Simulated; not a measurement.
Stacking variants in Bi2Te3

Base system: Bi2Te3 in the Bi2Te3 type structure (space group R-3m, No. 166).

```xyz
5
Lattice="2.1936 1.2665 10.0953 -2.1936 1.2665 10.0953 0.0000 -2.5329 10.0953" Properties=species:S:1:pos:R:3 pbc="T T T"
Bi     0.0000     0.0000    12.1187
Bi     0.0000     0.0000    18.1671
Te     0.0000     0.0000     0.0000
Te     0.0000     0.0000     6.3402
Te     0.0000     0.0000    23.9456
```

Each stacking is fully relaxed; a/√3 is a third of the long diagonal of a hexagonal layer's cell, and shifts in brackets are in units of the in-plane vectors.

All numbers come from PBE-D3(BJ) (PAW; 420 eV plane waves; spin-orbit coupling left out).

Notes on the quantities. gap character: in this cell's own zone, which can be folded.

```csv
variant,density,shortest interatomic distance,gap character,band gap
base,7.90 g/cm³,3.068 Å,direct at Γ,0.26 eV
"one layer a cell, next layer not shifted, start P-3m1",7.69 g/cm³,3.060 Å,direct at Γ,0.49 eV
"two layers a cell, second turned by 180° and shifted by a/√3 one way, start P6_3mc",7.81 g/cm³,3.060 Å,direct at Γ,0.40 eV
"two layers a cell, second shifted by a/√3 one way, start P-3m1",7.51 g/cm³,3.061 Å,direct at Γ,0.51 eV
"two layers a cell, second turned by 180° and not shifted, start P6_3/mmc",7.15 g/cm³,3.058 Å,"indirect, Γ–M (29 % along) → Γ",0.67 eV
"one layer a cell, next layer shifted by a/√3 one way, start R-3m",7.18 g/cm³,3.057 Å,"indirect, T–H₂ (25 % along) → Γ",0.68 eV
```

Spin-orbit coupling, missing from these runs, is strong in Bi2Te3 and inverts the band edges at Γ in the base structure, so the gaps and their character here are those of the scalar calculation, not of the real material. Whether these cells are dynamically stable was not tested. Bi2Te3 is a narrow-gap semiconductor in experiment too. Labels are those of the standard path for the cell's own space group.
